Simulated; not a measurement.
Pressure series in La3In

Start from La₃In in the Cu3Au type structure (space group Pm-3m, No. 221; a = 5.075 Å).

Cell and atoms are relaxed at each pressure.

The values are results of DFT with r2SCAN, PAW potentials and a 500 eV plane-wave cutoff, spin-orbit coupling left out, not measurements.

```csv
P (GPa),V (Å³/atom)
-2.00,34.598
-1.00,33.569
0.90,31.952
2.09,31.103
4.50,29.669
9.00,27.645
15.00,25.705
22.50,23.924
30.00,22.561
```

Question: Fit a third-order Birch–Murnaghan equation of state.

Answer: Least squares on P(V) = (3B₀/2)[(V₀/V)^(7/3) − (V₀/V)^(5/3)]·[1 + (3/4)(B₀′ − 4)((V₀/V)^(2/3) − 1)] gives V₀ = 32.66 Å³/atom, B₀ = 39 GPa and B₀′ = 4.0.

Load acts through the strain it causes; cell and atoms are relaxed under it. No phonon test of stability was made. Competing high-pressure phases were not computed.
